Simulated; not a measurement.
A structure of fcc Pt (1 1 1) on 3C silicon carbide (1 1 1) (film strained to the substrate, faces as cut) off equilibrium:

```
CELL_PARAMETERS angstrom
      5.36438     0.00000    -0.00858
     -2.68219     4.64569    -0.02083
     -2.49819     2.06019    24.89955
ATOMIC_POSITIONS crystal
  C  0.99872 0.99163 0.07148
  C  0.66698 0.32301 0.07742
  C  0.33439 0.65619 0.07750
  C  0.02821 0.28023 0.17664
  C  0.69803 0.61983 0.17662
  C  0.35847 0.95010 0.17664
  C  0.05735 0.57753 0.27780
  C  0.72322 0.91131 0.27780
  C  0.39116 0.24539 0.27777
  C  0.08655 0.87259 0.37908
  C  0.75315 0.20595 0.37892
  C  0.41993 0.53919 0.37912
  C  0.11596 0.16759 0.47980
  C  0.78329 0.50041 0.47982
  C  0.45045 0.83487 0.47969
  C  0.14949 0.46595 0.58002
  C  0.81288 0.79266 0.58000
  C  0.47604 0.12919 0.57991
  Si 0.99276 0.65343 0.04906
  Si 0.64589 0.00077 0.04906
  Si 0.33814 0.34641 0.04921
  Si 0.02069 0.96125 0.14907
  Si 0.68840 0.29322 0.15259
  Si 0.35505 0.62648 0.15263
  Si 0.05020 0.25376 0.25267
  Si 0.71817 0.58930 0.25267
  Si 0.38259 0.92154 0.25264
  Si 0.07978 0.54944 0.35398
  Si 0.74615 0.88233 0.35398
  Si 0.41269 0.21602 0.35396
  Si 0.10976 0.84408 0.45548
  Si 0.77649 0.17767 0.45511
  Si 0.44320 0.51063 0.45549
  Si 0.13489 0.13894 0.55656
  Si 0.80673 0.46734 0.55654
  Si 0.47783 0.81024 0.55634
  Pt 0.84758 0.10196 0.67221
  Pt 0.35727 0.10673 0.65832
  Pt 0.84291 0.62093 0.65867
  Pt 0.32911 0.59346 0.65764
  Pt 0.55816 0.42337 0.76002
  Pt 0.05907 0.42299 0.76225
  Pt 0.55754 0.91999 0.76498
  Pt 0.06087 0.92117 0.76389
  Pt 0.25710 0.72248 0.86039
  Pt 0.75725 0.72183 0.86103
  Pt 0.25706 0.22193 0.86120
  Pt 0.75856 0.22293 0.86103
  Pt 0.96440 0.02055 0.97589
  Pt 0.46622 0.02655 0.95871
  Pt 0.95913 0.53383 0.95882
  Pt 0.45212 0.51969 0.95817
```

Level of theory: PBE (plane waves to 420 eV, PAW). Spin–orbit coupling is left out; the runs are not spin-polarised. Its k-point mesh 6×6×1, Fermi–Dirac width 0.05 eV.

Task: What forces act on the atoms (eV/Å, in the order given), and what is the pressure?

Result: 
| atom | Fx | Fy | Fz |
|---|---|---|---|
| C1 | 0.022 | 0.038 | 0.579 |
| C2 | 0.009 | -0.057 | -0.120 |
| C3 | -0.046 | -0.046 | -0.117 |
| C4 | -0.059 | 0.114 | -0.164 |
| C5 | -0.043 | -0.063 | -0.145 |
| C6 | 0.104 | 0.022 | -0.172 |
| C7 | 0.002 | 0.032 | -0.074 |
| C8 | 0.024 | 0.007 | -0.075 |
| C9 | -0.014 | 0.005 | -0.071 |
| C10 | 0.007 | 0.012 | -0.037 |
| C11 | 0.009 | 0.010 | -0.072 |
| C12 | 0.007 | 0.011 | 0.003 |
| C13 | -0.210 | 0.027 | 0.106 |
| C14 | 0.112 | -0.178 | 0.100 |
| C15 | 0.107 | 0.171 | 0.117 |
| C16 | 0.167 | 0.331 | -0.659 |
| C17 | 0.280 | -0.339 | -0.697 |
| C18 | -0.387 | 0.042 | -0.695 |
| Si19 | 0.052 | 0.008 | 0.295 |
| Si20 | -0.081 | 0.029 | 0.283 |
| Si21 | 0.067 | 0.125 | 0.258 |
| Si22 | -0.003 | -0.014 | 0.641 |
| Si23 | 0.000 | -0.005 | 0.025 |
| Si24 | -0.002 | -0.003 | 0.019 |
| Si25 | 0.049 | -0.081 | 0.128 |
| Si26 | 0.035 | 0.049 | 0.113 |
| Si27 | -0.077 | -0.009 | 0.143 |
| Si28 | 0.003 | -0.068 | 0.054 |
| Si29 | -0.052 | 0.031 | 0.049 |
| Si30 | 0.062 | 0.017 | 0.053 |
| Si31 | -0.015 | -0.017 | -0.130 |
| Si32 | -0.001 | -0.012 | -0.281 |
| Si33 | -0.011 | -0.026 | -0.141 |
| Si34 | 0.551 | -0.056 | 0.192 |
| Si35 | -0.341 | 0.464 | 0.205 |
| Si36 | -0.269 | -0.442 | 0.264 |
| Pt37 | -0.002 | -0.004 | 0.133 |
| Pt38 | 0.140 | -0.011 | 0.695 |
| Pt39 | -0.066 | 0.120 | 0.577 |
| Pt40 | -0.065 | -0.180 | 0.684 |
| Pt41 | -0.032 | -0.029 | 0.154 |
| Pt42 | -0.114 | 0.025 | 0.032 |
| Pt43 | 0.047 | -0.104 | -0.160 |
| Pt44 | 0.026 | 0.045 | -0.135 |
| Pt45 | 0.011 | 0.027 | -0.357 |
| Pt46 | -0.009 | 0.275 | 0.101 |
| Pt47 | -0.203 | -0.122 | 0.031 |
| Pt48 | 0.227 | -0.093 | 0.080 |
| Pt49 | -0.014 | -0.067 | -1.519 |
| Pt50 | -0.229 | 0.091 | -0.120 |
| Pt51 | 0.074 | -0.261 | -0.128 |
| Pt52 | 0.150 | 0.157 | -0.044 |

Pressure: 5.36 GPa.
